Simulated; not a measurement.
Start of a relaxation of ZrO2 (polar orthorhombic (Pca2_1) start, 24-atom cell) (held in this type by symmetry, stable or not):

```xyz
24
Lattice="0.0000 5.0747 5.1011 0.0000 -5.0747 5.1011 5.2834 -5.0747 0.0000" Properties=species:S:1:pos:R:3 pbc="T T T"
Zr     0.1744    -3.7173     6.3327
Zr     0.1744     1.3574     6.3327
Zr     5.1090    -6.4320     3.7822
Zr     5.1090    -1.3574     3.7822
Zr     2.4673     1.3574     3.7822
Zr     2.4673    -3.7173     3.7822
Zr     2.8161    -1.3574     6.3327
Zr     2.8161    -6.4320     6.3327
O      1.9436    -4.7126     7.0358
O      1.9436     0.3621     7.0358
O      3.3398    -5.4367     4.4852
O      3.3398    -0.3621     4.4852
O      0.6981     0.3621     4.4852
O      0.6981    -4.7126     4.4852
O      4.5853    -5.4367     1.9347
O      4.5853    -5.4368     7.0358
O      3.8778    -2.7397     7.6123
O      3.8778    -2.7397     2.5112
O      1.4057     2.7397     5.0618
O      1.4057    -2.3350     5.0618
O      4.0473    -7.8144     5.0618
O      4.0473    -2.7397     5.0618
O      1.2361    -2.3350     7.6123
O      1.2361    -2.3350     2.5112
```

Level of theory: PBE (plane waves to 420 eV, PAW). No spin–orbit coupling. Its k-point mesh 4×4×4, Fermi–Dirac width 0.01 eV.

Held fixed: nothing of the cell; free forces relaxed under 0.03 eV/Å.

Task: What does it relax into, and how much energy is released?

Result: The energy falls by 0.066 eV, and the end has space group Pca2_1, which the start had and the run cannot lower.

```xyz
24
Lattice="0.0000 5.0988 5.1276 0.0000 -5.0988 5.1276 5.3236 -5.0988 0.0000" Properties=species:S:1:pos:R:3 pbc="T T T"
Zr     0.1620    -3.7438     6.3563
Zr     0.1620     1.3550     6.3563
Zr     5.1616    -6.4537     3.7925
Zr     5.1616    -1.3550     3.7925
Zr     2.4998     1.3550     3.7925
Zr     2.4998    -3.7438     3.7925
Zr     2.8238    -1.3550     6.3563
Zr     2.8238    -6.4537     6.3563
O      1.9404    -4.7676     7.1044
O      1.9404     0.3312     7.1044
O      3.3831    -5.4300     4.5406
O      3.3831    -0.3312     4.5406
O      0.7213     0.3312     4.5406
O      0.7213    -4.7676     4.5406
O      4.6022    -5.4300     1.9767
O      4.6022    -5.4300     7.1044
O      3.8653    -2.7261     7.6293
O      3.8653    -2.7261     2.5017
O      1.4583     2.7261     5.0655
O      1.4583    -2.3727     5.0655
O      4.1201    -7.8249     5.0655
O      4.1201    -2.7261     5.0655
O      1.2035    -2.3727     7.6293
O      1.2035    -2.3727     2.5017
```
